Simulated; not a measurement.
The reference is GaP in the zinc blende structure (space group F-43m, No. 216; a = 5.506 Å). Axes: x, y, z lie along the cube axes.

(Cell as relaxed with PBE.)

Levels (PAW, earlier PAW set): PBE (420 eV, scalar-relativistic without spin-orbit coupling); r2SCAN (500 eV, without spin-orbit coupling).

Each level relaxes its own structure.

```
base                      PBE    r2SCAN
-------------------  --------  --------
volume per atom      20.87 Å³  20.25 Å³
lattice parameter a   5.506 Å   5.452 Å
band gap              1.58 eV   1.85 eV
```

Perturbation: the cell is stretched by 0.28 % along x with no lateral relaxation; the atoms relax in the strained cell.

```csv
quantity,PBE,r2SCAN
shortest interatomic distance,2.387 Å,2.363 Å
"stress (xx, yy, zz, yz, xz, xy; compression positive)","(-0.34, -0.14, -0.14, 0.00, 0.00, 0.00) GPa","(-0.40, -0.17, -0.17, 0.00, 0.00, 0.00) GPa"
energy relative to the base (free energy F),+0.1 meV/atom,+0.1 meV/atom
"valley order (the lowest conduction-band minima on the path, energy above the VBM, named in the base's zone)","Γ 1.55 eV; L along [1-11] 1.57 eV; a point along [001], about 1.0 Å⁻¹ from Γ 1.64 eV; a point along [100], about 1.0 Å⁻¹ from Γ 1.66 eV","a point along [001], about 1.0 Å⁻¹ from Γ 1.84 eV; a point along [100], about 1.0 Å⁻¹ from Γ 1.86 eV; L along [1-11] 2.03 eV; Γ 2.33 eV"
shift of the gap caused by the change,-0.03 eV,-0.01 eV
```

PBE's shortest interatomic distance lies 0.024 Å above r2SCAN's (1.0 %); they order the valleys differently; the two agree on the energy relative to the base. Neither level is exact; r2SCAN is the comparison here, not a measurement.

Stability against distortions was not tested.
